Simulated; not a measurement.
```xyz
20
Lattice="4.0246 0.0000 0.0000 0.0000 4.0246 0.0000 0.0000 0.0000 15.9049" Properties=species:S:1:pos:R:3 pbc="T T T"
K      0.0000     0.0000    -0.0049
O      2.0123     2.0123     0.0054
Ta     2.0123     2.0123     2.0214
O      2.0123     0.0000     2.0439
O      0.0000     2.0123     2.0439
Na     0.0000     0.0000     4.0181
O      2.0123     2.0123     4.0001
Nb     2.0123     2.0123     5.9788
O      2.0123     0.0000     5.9805
O      0.0000     2.0123     5.9805
Na     0.0000     0.0000     7.9638
O      2.0123     2.0123     7.9593
Nb     2.0123     2.0123     9.9383
O      2.0123     0.0000     9.9386
O      0.0000     2.0123     9.9386
Na     0.0000     0.0000    11.9160
O      2.0123     2.0123    11.9186
Nb     2.0123     2.0123    13.8936
O      2.0123     0.0000    13.8685
O      0.0000     2.0123    13.8685
```

Method: PBE (plane waves to 420 eV, PAW). Spin–orbit coupling is left out; the runs are not spin-polarised; PBE gaps are too small against experiment. Its k-point mesh 6×6×2, Fermi–Dirac width 0.01 eV.

Q: This cell holds two materials in layers. Name them, and give its gap.

A: A (001) superlattice of 1 unit cells of KTaO3 and 3 of NaNbO3 (both in the cubic perovskite type), in-plane lattice that of KTaO3; the cell holds K1O12Ta1Na3Nb3 (NaNbO3 held in this type, which need not be the stable form; untilted, as the cell's symmetry holds it, where a distortion can lie lower).
- strain of bulk NaNbO3 held on this lattice, in plane and along the normal = +1.22 %, then -0.42 %
- PBE gap of the superlattice over the mesh and listed points off it = 1.56 eV
